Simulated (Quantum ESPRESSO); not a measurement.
## A self-consistent single point of CdSnN₂ (Pna2_1, 16 atoms in the cell) with Quantum ESPRESSO

Level of theory: PBEsol, GBRV 1.5 ultrasoft (PBESOL) pseudopotentials (plane waves; Quantum ESPRESSO).

The input file:

```fortran
&control
 calculation = 'scf'
 prefix = 'scf'
 outdir = './work'
 pseudo_dir = './'
 tprnfor = .true.
 tstress = .true.
/
&system
 ibrav = 0
 nat = 16
 ntyp = 3
 ecutwfc = 40
 ecutrho = 200
 occupations = 'smearing'
 smearing = 'fd'
 degauss = 0.0073499
/
&electrons
 conv_thr = 1.0d-10
/
ATOMIC_SPECIES
Cd   112.4140  cd_pbesol_v1.uspp.F.UPF
Sn   118.7100  sn_pbesol_v1.4.uspp.F.UPF
N     14.0070  n_pbesol_v1.2.uspp.F.UPF
CELL_PARAMETERS angstrom
   6.2203420000     0.0000000000     0.0000000000
   0.0000000000     7.3575130000     0.0000000000
   0.0000000000     0.0000000000     5.8964910000
ATOMIC_POSITIONS angstrom
Cd    3.6288853194    6.4434891600    5.8827521760
Cd    2.5914566806    0.9140238400    2.9345066760
Cd    5.7016276806    2.7647326600    2.9345066760
Cd    0.5187143194    4.5927803400    5.8827521760
Sn    3.5861515698    2.7533285149    5.8945451580
Sn    2.6341904302    4.6041844851    2.9462996580
Sn    5.7443614302    6.4320850149    2.9462996580
Sn    0.4759805698    0.9254279851    5.8945451580
N     3.5159239087    2.8738445778    2.1153661462
N     2.7044180913    4.4836684222    5.0636116463
N     5.8145890913    6.5526010778    5.0636116463
N     0.4057529087    0.8049119222    2.1153661462
N     3.7200755331    6.3222373458    2.3226867698
N     2.5002664669    1.0352756542    5.2709322698
N     5.6104374669    2.6434808458    5.2709322698
N     0.6099045331    4.7140321542    2.3226867698
K_POINTS automatic
5 4 5  0 0 0
```

Output, abridged:

```
     Message from routine setup:
     using ibrav=0 with symmetry is DISCOURAGED, use correct ibrav instead
     G-vector sticks info
     --------------------
     sticks:   dense  smooth     PW     G-vecs:    dense   smooth      PW
     Sum        2599    2073    589                86917    62241    9311

     bravais-lattice index     =            0
     lattice parameter (alat)  =      11.7547  a.u.
     unit-cell volume          =    1821.1073 (a.u.)^3
     number of atoms/cell      =           16
     number of atomic types    =            3
     number of electrons       =       144.00
     number of Kohn-Sham states=           86
     kinetic-energy cutoff     =      40.0000  Ry
     charge density cutoff     =     200.0000  Ry
     scf convergence threshold =      1.0E-10
     mixing beta               =       0.7000
     number of iterations used =            8  plain     mixing
     Exchange-correlation= SLA  PW   PSX  PSC
                           (   1   4  10   8   0   0   0)

     crystal axes: (cart. coord. in units of alat)
               a(1) = (   1.000000   0.000000   0.000000 )
               a(2) = (   0.000000   1.182815   0.000000 )
               a(3) = (   0.000000   0.000000   0.947937 )

     reciprocal axes: (cart. coord. in units 2 pi/alat)
               b(1) = (  1.000000  0.000000  0.000000 )
               b(2) = (  0.000000  0.845441  0.000000 )
               b(3) = (  0.000000  0.000000  1.054923 )

     ./cd_pbesol_v1.uspp.F.UPF
     Pseudo is Ultrasoft + core correction, Zval = 12.0
     Using radial grid of  889 points,  6 beta functions with:
     Q(r) pseudized with  6 coefficients,  rinner =    1.000   1.000   1.000
                                                       1.000   1.000

     ./sn_pbesol_v1.4.uspp.F.UPF
     Pseudo is Ultrasoft + core correction, Zval = 14.0
     Using radial grid of  891 points,  6 beta functions with:
   [... lines left out ...]
        10        N      tau(  10) = (   0.4347700   0.7208074   0.8140407  )
        11        N      tau(  11) = (   0.9347700   1.0534149   0.8140407  )
        12        N      tau(  12) = (   0.0652300   0.1293999   0.3400723  )
        13        N      tau(  13) = (   0.5980500   1.0163810   0.3734018  )
        14        N      tau(  14) = (   0.4019500   0.1664339   0.8473702  )
        15        N      tau(  15) = (   0.9019500   0.4249736   0.8473702  )
        16        N      tau(  16) = (   0.0980500   0.7578413   0.3734018  )

     number of k points=    27  Fermi-Dirac smearing, width (Ry)=  0.0073
                       cart. coord. in units 2pi/alat
        k(    1) = (   0.0000000   0.0000000   0.0000000), wk =   0.0200000
        k(    2) = (   0.0000000   0.0000000   0.2109845), wk =   0.0400000
        k(    3) = (   0.0000000   0.0000000   0.4219691), wk =   0.0400000
   [... 24 lines left out ...]

     Dense  grid:    86917 G-vectors     FFT dimensions: (  54,  64,  54)

     Smooth grid:    62241 G-vectors     FFT dimensions: (  48,  60,  48)

     Initial potential from superposition of free atoms

     starting charge     137.9996, renormalised to     144.0000

     negative rho (up, down):  8.696E-02 0.000E+00
     Self-consistent Calculation

     iteration #  1     ecut=    40.00 Ry     beta= 0.70
     Davidson diagonalization with overlap
     ethr =  1.00E-02,  avg # of iterations =  2.4

     negative rho (up, down):  8.027E-02 0.000E+00

     total energy              =   -1251.31683959 Ry
     estimated scf accuracy    <       5.39240460 Ry

     iteration #  2     ecut=    40.00 Ry     beta= 0.70
     Davidson diagonalization with overlap
     ethr =  3.74E-03,  avg # of iterations =  3.0

     negative rho (up, down):  8.401E-02 0.000E+00

     total energy              =   -1252.73559211 Ry
     estimated scf accuracy    <       7.43861141 Ry

     iteration #  3     ecut=    40.00 Ry     beta= 0.70
     Davidson diagonalization with overlap
     ethr =  3.74E-03,  avg # of iterations =  2.0

     negative rho (up, down):  8.522E-02 0.000E+00

     total energy              =   -1254.05228578 Ry
     estimated scf accuracy    <       0.05904515 Ry

   [... 7 blocks of this kind left out ...]

     iteration # 11     ecut=    40.00 Ry     beta= 0.70
     Davidson diagonalization with overlap
     ethr =  1.07E-11,  avg # of iterations =  4.6

     negative rho (up, down):  8.589E-02 0.000E+00

     total energy              =   -1254.07778990 Ry
     estimated scf accuracy    <          6.9E-10 Ry

     iteration # 12     ecut=    40.00 Ry     beta= 0.70
     Davidson diagonalization with overlap
     ethr =  4.80E-13,  avg # of iterations =  7.1

     negative rho (up, down):  8.589E-02 0.000E+00
     End of self-consistent calculation

          k = 0.0000 0.0000 0.0000 (  7823 PWs)   bands (ev):

   -12.5461 -12.5449 -12.5355 -12.5206 -12.5196 -12.4691 -12.4647 -12.4093
   -12.4058 -12.3997 -12.3925 -12.3923 -12.3525 -12.3349 -12.3296 -12.3136
   -12.3124 -12.3120 -12.3029 -12.2955  -6.3596  -5.3645  -5.3280  -4.5238
    -4.5031  -4.4351  -4.3637  -4.3546   0.7230   0.9146   1.1231   1.1379
     1.1446   1.1634   1.1983   1.2129   1.2286   1.2849   1.3105   1.3527
     1.3894   1.4205   1.4254   1.4691   1.5061   1.5126   1.5956   1.5971
     1.6882   2.1322   2.8195   3.5496   3.9925   4.1484   4.2168   4.6154
     4.7635   5.0449   5.5850   5.6529   5.8136   6.3280   6.6490   6.6526
     6.6765   6.8192   7.4389   7.4946   7.6010   7.6985   8.0109   8.0193
     8.0722  10.5694  11.3430  12.1409  12.1720  12.2978  13.0773  13.1297
    13.2297  13.4669  13.7169  14.2246  14.2970  14.3501

          k = 0.0000 0.0000 0.2110 (  7767 PWs)   bands (ev):

   -12.5444 -12.5399 -12.5364 -12.5208 -12.5193 -12.4738 -12.4620 -12.4113
   -12.4068 -12.3991 -12.3937 -12.3933 -12.3478 -12.3323 -12.3280 -12.3160
   -12.3139 -12.3114 -12.3048 -12.2968  -6.2645  -5.4082  -5.2847  -4.5325
    -4.5057  -4.4796  -4.4328  -4.3819   0.7026   0.8825   0.9932   1.1003
     1.1589   1.1675   1.1845   1.2027   1.2145   1.2671   1.2689   1.3534
     1.3739   1.3969   1.3991   1.4547   1.4687   1.5431   1.5501   1.5889
     1.7285   2.5920   2.6549   3.3501   4.0867   4.1269   4.2635   4.8087
     5.0082   5.0572   5.4172   5.7049   6.3236   6.3908   6.4929   6.6444
     6.7320   6.8544   7.1299   7.3362   7.6003   7.6775   7.9476   8.0118
     8.8792  10.5257  11.0329  12.0483  12.0491  12.1502  12.9468  13.1574
    13.4643  13.6206  13.7527  14.1791  14.3013  14.3845

   [... 25 blocks of this kind left out ...]

     the Fermi energy is     8.3431 ev

!    total energy              =   -1254.07778990 Ry
     estimated scf accuracy    <          6.4E-11 Ry
     smearing contrib. (-TS)   =      -0.00091136 Ry
     internal energy E=F+TS    =   -1254.07687854 Ry

     The total energy is F=E-TS. E is the sum of the following terms:
   [... lines left out ...]
     atom    5 type  2   force =    -0.00075153    0.00081906   -0.00009871
     atom    6 type  2   force =     0.00075153   -0.00081906   -0.00009871
     atom    7 type  2   force =     0.00075153    0.00081906   -0.00009871
     atom    8 type  2   force =    -0.00075153   -0.00081906   -0.00009871
     atom    9 type  3   force =    -0.00068214    0.00261281   -0.00133598
     atom   10 type  3   force =     0.00068214   -0.00261281   -0.00133598
     atom   11 type  3   force =     0.00068214    0.00261281   -0.00133598
     atom   12 type  3   force =    -0.00068214   -0.00261281   -0.00133598
     atom   13 type  3   force =     0.00169701   -0.00258439    0.00186657
     atom   14 type  3   force =    -0.00169701    0.00258439    0.00186657
     atom   15 type  3   force =    -0.00169701   -0.00258439    0.00186657
     atom   16 type  3   force =     0.00169701    0.00258439    0.00186657

     Total force =     0.010241     Total SCF correction =     0.000016

     negative rho (up, down):  8.589E-02 0.000E+00
          total   stress  (Ry/bohr**3)                   (kbar)     P=      -91.55
  -0.00061168   0.00000000   0.00000000          -89.98        0.00        0.00
   0.00000000  -0.00063408   0.00000000            0.00      -93.28        0.00
   0.00000000   0.00000000  -0.00062127            0.00        0.00      -91.39

   JOB DONE.
```

The run converged in 12 iterations.

The starting cell comes from a database of computed structures (which also holds hypothetical and non-ambient phases and stackings), without a prior relaxation at this level. Its lattice was rescaled by a random factor within 2.5 % of one. With a pressure of about -9 GPa the cell is away from its equilibrium volume at this level. The run gives no clean gap (levels at the Fermi energy touch, overlap or are partly filled at this smearing), which alone does not show that the compound is a metal.

Cost on one core of a shared machine: roughly 20 min.
